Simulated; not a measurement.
The parent structure is NaCl in the rock salt structure (space group Fm-3m, No. 225; a = 5.696 Å). Axes: x, y, z lie along the cube axes.

Perturbation: the cell is compressed by 0.50 % along z with no lateral relaxation; the atoms relax in the strained cell.

Calculations: PBE, without spin-orbit coupling.

Question: Give the band edges at the high-symmetry points of the new zone, measured from its valence-band maximum.

Answer: 
| point | valence edge (eV) | conduction edge (eV) |
|---|---|---|
| Γ | 0.00 | 5.01 |
| X | -0.56 | 7.44 |
| P | -0.73 | 8.71 |
| N | -0.25 | 7.21 |
| M | -0.58 | 7.44 |
| S | -0.48 | 8.14 |
| S₀ | -0.48 | 8.14 |
| R | -0.72 | 8.69 |
| G | -0.72 | 8.69 |

The gap is 5.01 eV, direct at Γ.

Whether these cells are dynamically stable was not tested. Labels are those of the standard path for the cell's own space group.
